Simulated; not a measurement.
Checking a run of the program on a (001) slab of TiC (cut from a parent of space group no. 225; 8 atoms in the cell). The aim is a self-consistent single point with DFT, PBE, plane waves, PAW files.

Cell that was meant: a = 3.0888 Å, b = 4.3683 Å, c = 22.4972 Å, α = 90.00°, β = 90.00°, γ = 135.00°.

Part of the input:

Input:
```yaml
basis:
  ecutwfc: 420.0
kpoints:
  mp_grid: { grid: [12, 12, 3] }
hamiltonian:
  xc: pbe
  pseudopotentials: { paw: { folder: ./paw }, kind: paw }
```

Output, abridged:

```
Pseudopotentials: kind: paw
Pseudopotential: C, paw, valence charge 4
Pseudopotential: Ti, paw, valence charge 12
   [... lines left out ...]
Bands: 40, of which v1, the nominal top of the filled ones, is band 32 counted from 1 (31 counted from 0)
Symmetry: 8 space group operations
k-points: 56 of 432 (time reversal used)
Initial density: superposition of atomic densities (neutral atoms: chi_scale 0, normalization atom)
Initial wavefunctions: pseudopotential atomic-orbital guess
Eigensolver: davidson
Functional: x = pbe(κ = 0.804, μ = 0.2195149727645171), c = pbe(β = 0.06672455060314922)
SCF iter   1: F=—  HF=-11018.619566 eV  |F-HF|=—  |Δ(HF+E_count)|=         —  Δρ=1.28e-1  dr2=5.52e1  ethr=3.10e-3  p=-0.000 e·Å  D=-1.00e-9 V/Å  ΔV_dip=0.00 eV  dr2_dipole=1.04e-9  V_vac-E_F(+/−)=10.06/10.06 eV  ⟨swp⟩=6.7  Hψ=11168  notcnv=0
all-band conjugate gradients solve this SCF's bands
efield: sawtooth ramp at fractional position 0.9500 (placed from the atoms, in the widest stretch of the axis that holds none …
   [... lines left out ...]
SCF iter  12: F=—  HF=-11006.924448 eV  |F-HF|=—  |Δ(HF+E_count)|=   2.42e-6  Δρ=1.23e-5  dr2=3.46e-7  ethr=2.40e-9  p=-0.000 e·Å  D=-1.88e-6 V/Å  ΔV_dip=0.00 eV  dr2_dipole=7.18e-10  V_vac-E_F(+/−)=4.05/4.05 eV  ⟨swp⟩=3.2  Hψ=4699  notcnv=0  defer=84
SCF iter  13: F=-11006.924448 eV  HF=-11006.924448 eV  |F-HF|=1.72e-7  |Δ(HF+E_count)|=   3.83e-7  Δρ=3.49e-6  dr2=2.34e-8  ethr=1.56e-10  p=-0.000 e·Å  D=-1.03e-6 V/Å  ΔV_dip=0.00 eV  dr2_dipole=3.53e-11  V_vac-E_F(+/−)=4.05/4.05 eV  ⟨swp⟩=18.6  [...]
SCF 1 converged in 13 iterations: F = -11006.924448 eV  dr2 = 2.34e-8
Free energy (F): -11006.924448 eV
Internal energy: -11006.872267 eV  (E = F + TS)
E sigma→0 (E₀):  -11006.898357 eV
Entropy (-TS):   -0.052182 eV (-6.523 meV/atom)
Fermi energy:    3.055382 eV
Dipole field:    D = -0.000009 V/Å  (p = -0.000010 e·Å, saw-weighted, corrected)
Work function:   Φ+ = 4.0544 eV   Φ− = 4.0542 eV
Levels:          The Fermi level and band energies are counted from a zero that moves with the ramp; work functions are not
--- Forces (eV/Å), atoms counted from 1 ---
  atom   1  C      0.00000000    -0.00000000    -0.49555826
  atom   2  C      0.00000000    -0.00000000    -0.89494605
  atom   3  C      0.00000000    -0.00000000     0.89531503
  atom   4  C      0.00000000     0.00000000     0.49510352
  atom   5  Ti     0.00000000    -0.00000000     0.16008482
  atom   6  Ti    -0.00000000     0.00000000     1.49402357
  atom   7  Ti     0.00000000     0.00000000    -1.49330229
  atom   8  Ti     0.00000000    -0.00000000    -0.16071107
```

Q: Can these results be used? Check the input.

A: The results can be used. The input holds k-points along the vacuum direction, which can do harm: bands are flat across a wide vacuum, so extra points there mostly cost time. Here they left the results as they were, but the run had to treat 56 k-points instead of 28. The run converged in 13 iterations, and against the sound input the free energy hardly moves (within 1 meV/atom) and the largest force stays at 1.494 eV/Å.

An input that runs soundly differs in these lines (not the only fix; some lines may just follow from the change or write a value another way):
```diff
-  mp_grid: { grid: [12, 12, 3] }
+  mp_grid: { grid: [12, 12, 1] }
```

With that input, the run converged in 13 iterations: free energy E − TS (on the zero of these files) -11006.9245 eV; Fermi level (on the code's own zero) 3.06 eV; largest force (vector length) 1.494 eV/Å (DFT, PBE, plane waves, PAW files).

On the sound input: the starting cell comes from a database of computed structures (which also holds hypothetical and non-ambient phases and stackings), without a prior relaxation at this level. The slab is cut from that crystal, and its faces are unrelaxed. Its lattice was rescaled in the plane by a random factor within 2.5 % of one. Spin polarisation is off. Forces in this geometry exceed 1 eV/Å.
